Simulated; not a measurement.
## Response to strain in YN

Take YN in the rock salt structure (space group Fm-3m, No. 225) as the base.

```xyz
2
Lattice="0.0000 2.4281 2.4281 2.4281 0.0000 2.4281 2.4281 2.4281 0.0000" Properties=species:S:1:pos:R:3 pbc="T T T"
Y      0.0000     0.0000     0.0000
N      2.4281     2.4281     2.4281
```

Cartesian axes are those of the cell as printed.

Strains are applied to the cell and any free atomic positions relax.

Calculations: PBEsol (PAW, without spin-orbit coupling).

Q: Only one of these has no band gap. Which?
A. uniaxial strain ε_zz = +1.50 %
B. uniaxial strain ε_zz = +1.00 %
C. uniaxial strain ε_zz = −1.50 %

A: C, uniaxial strain ε_zz = −1.50 %. Computed: uniaxial strain ε_zz = +1.50 %: 0.07 eV; uniaxial strain ε_zz = +1.00 %: 0.07 eV; uniaxial strain ε_zz = −1.50 %: zero

The mesh was chosen for an insulator and is coarse for the gapless case. Whether these cells are dynamically stable was not tested. The final runs are not spin-polarised. The zero or small gap of YN can change with the level of theory.
